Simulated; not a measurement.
Consider the formation energy of NbC (rock salt, Fm-3m) from the elements. Reaction: C (graphite) + Nb (bcc) → NbC (rock salt). Negative: the products are lower in energy. The value is per atom of the solid.

NbC (rock salt, Fm-3m), 2 atoms in the cell; spin state with PBE: run without spin, k-point mesh 14×14×14 on the run's own vectors.
Space group Fm-3m (No. 225); a = 4.450 Å, b = 4.450 Å, c = 4.450 Å, α = 90.00°, β = 90.00°, γ = 90.00°

| atom | site | symmetry | x | y | z |
|---|---|---|---|---|---|
| Nb | 4a | m-3m | 0.0000 | 0.0000 | 0.0000 |
| C | 4b | m-3m | 0.5000 | 0.5000 | 0.5000 |
(The calculation used a cell of 2 atoms; values per cell refer to that cell.)

C (graphite, P6₃/mmc), 4 atoms in the cell, k-point mesh 18×18×6 on the run's own vectors. Conventional cell: a = 2.465 Å, b = 2.465 Å, c = 6.742 Å, α = 90.00°, β = 90.00°, γ = 120.00°.

Nb (bcc, Im-3m), 1 atom in the cell; spin state with PBE: run without spin, k-point mesh 26×26×26 on the run's own vectors. Conventional cell: a = b = c = 3.267 Å, α = β = γ = 90.00°.

Computed with an electronic-structure code (plane waves, PAW), the program's default PAW set, cutoff 420 eV, 500 eV for r2SCAN. The structures are at rest with PBE+D3(BJ); other levels are single points on them. Neutral cells; Fermi-Dirac smearing of at most 0.10 eV in the solids, energies taken to zero width. The lattices are those relaxed with PBE+D3(BJ), so at other levels the solids can be strained, which adds to the spread. A dispersion term (D3(BJ), or D4 for r2SCAN) was computed beside these levels and is taken off wherever the name lacks it. No zero-point or thermal terms.

Task: Estimate the value that PBE+D3(BJ) returns for this input.

Result: -0.59 eV/atom, for C (graphite) + Nb (bcc) → NbC (rock salt).

Task: List the value at the remaining levels and say how far they part.

Result: 
| Functional | value (eV/atom) | less PBE+D3(BJ) |
|---|---|---|
| r2SCAN | -0.64 | -0.05 |
| r2SCAN+D4 | -0.67 | -0.08 |

The levels span 0.08 eV/atom, from r2SCAN+D4 (-0.67) to PBE+D3(BJ) (-0.59).

The program is a code for electronic structure.
